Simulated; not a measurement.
Habitual settings against a tight run: SrIF (P4/nmm, 6 atoms in the cell)

Self-consistent single point.

```xyz
6
Lattice="4.3338 0.0000 0.0000 0.0000 4.3338 0.0000 0.0000 0.0000 9.1000" Properties=species:S:1:pos:R:3 pbc="T T T"
Sr     2.1669     0.0000     1.3452
Sr     0.0000     2.1669     7.7548
I      2.1669     0.0000     6.1276
I      0.0000     2.1669     2.9724
F      2.1669     2.1669     0.0000
F      0.0000     0.0000     0.0000
```

Computed with r2SCAN, default PAW files made with PBE (plane waves).

Base settings: basis.ecutwfc = 36.7 Ry; kpoints.mp_grid.grid = 6 6 3; hamiltonian.xc = r2scan; hamiltonian.pseudopotentials = {kind: paw} (the program's default PAW files); scf.occupations.method = gaussian; scf.occupations.width = 0.0015 Ry.

Tight run (finer mesh or higher cutoff; not a proven limit): basis.ecutwfc: 36.7 Ry → 51.4 Ry; kpoints.mp_grid.grid: 6 6 3 → 9 9 5; scf.convergence.dr2_threshold: default (1e-07 eV) → 1e-09 eV. It gave top of the valence band (on the code's own zero) 4.73 eV; gap on the k-point mesh 4.94 eV; pressure -1.64 GPa; largest force (vector length) 0.176 eV/Å.

Quick runs, as changes from the base:
- A: the base itself
- B: kpoints.mp_grid.grid: 6 6 3 → 4 4 4; scf.occupations.width: 0.0015 Ry → 0.01 Ry; kpoints.mp_grid.shift: default → 0.5 0.5 0.5; scf.convergence.dr2_threshold: default (1e-07 eV) → 0.0001 eV
- C: basis.ecutwfc: 36.7 Ry → 22 Ry; kpoints.mp_grid.grid: 6 6 3 → 1 1 1; scf.convergence.dr2_threshold: default (1e-07 eV) → 0.0001 eV
- D: basis.ecutwfc: 36.7 Ry → 29.4 Ry; kpoints.mp_grid.grid: 6 6 3 → 6 6 6
- E: basis.ecutwfc: 36.7 Ry → 30.9 Ry; kpoints.mp_grid.grid: 6 6 3 → 2 2 2; hamiltonian.xc: r2scan → b3lyp [B3LYP]
- F: basis.ecutwfc: 36.7 Ry → 30.9 Ry; kpoints.mp_grid.grid: 6 6 3 → 3 3 3; hamiltonian.xc: r2scan → hse06 [HSE06]

Dashes: energy of E, F, another energy zero; count of E, F, another kind of functional, whose work the count does not hold.

Gaps are read on each run's own mesh, which may miss the band edges.

† marks runs with another functional, U, potentials or spin treatment: their distance from the tight run is not a convergence error alone.

The count of work is k-points × plane waves × bands × iterations; it is no time. 

Pressures in the table are the program's without its Pulay estimate, at a fixed set of plane waves; the tight run's value above holds the estimate.

The starting cell comes from a database of computed structures (which also holds hypothetical and non-ambient phases and stackings), without a prior relaxation at this level. Its lattice was rescaled by a random factor within 2.5 % of one. Spin-orbit coupling is off. The cutoff lies below the one recommended for these files.

| run | energy less tight (meV/atom) | pressure less tight (GPa) | largest miss in a force vector (eV/Å) | gap on the mesh less tight (eV) | count of work / tight |
|---|---|---|---|---|---|
| A | 2.8 | -0.02 | 0.001 | 0.000 | 0.21 |
| B | 1.8 | -0.04 | 0.003 | 0.632 | 0.053 |
| C | 934.4 | -3.93 | 0.519 | -0.208 | 0.0048 |
| D | 7.0 | -0.23 | 0.002 | 0.000 | 0.30 |
| E† | – | 2.17 | 0.124 | 0.729 | – |
| F† | – | 0.36 | 0.040 | 0.346 | – |

Among the runs at the tight run's level, the energy misses run from 1.8 to 934.4 meV/atom.

Left out of this page: 2 runs of the series outside the window shown, repeating another row's setting, or not comparable.

Keys are those of the program.
